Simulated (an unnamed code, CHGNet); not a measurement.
**CsCl-type CoGa: formation enthalpy by level of theory**

No measured value is used here.

```
level (code)                   value (eV/atom)
-----------------------------  ---------------
CHGNet 0.3.0                            -0.313
LDA (unnamed code)                            -0.376
PBE (unnamed code)                            -0.255
PBEsol (unnamed code)                         -0.332
PBE-D3(BJ) (unnamed code)                     -0.335
PBE-D4 (unnamed code)                         -0.360
rVV10 (unnamed code)                          -0.202
r²SCAN (unnamed code)                         -0.175
```

The enthalpies are relative to α-Ga and hcp Co, from static-lattice energies at 0 K. Each level is taken at its own relaxed cell. Cutoffs differ between the levels. The unnamed code's density-functional and Hartree–Fock values are scalar-relativistic unless marked +SOC, with PAW data made under PBE.

Machine-learned potentials (CHGNet 0.3.0) are trained on DFT data: a solid inside that data is no test of them.

The unnamed code is a program for electronic structure.
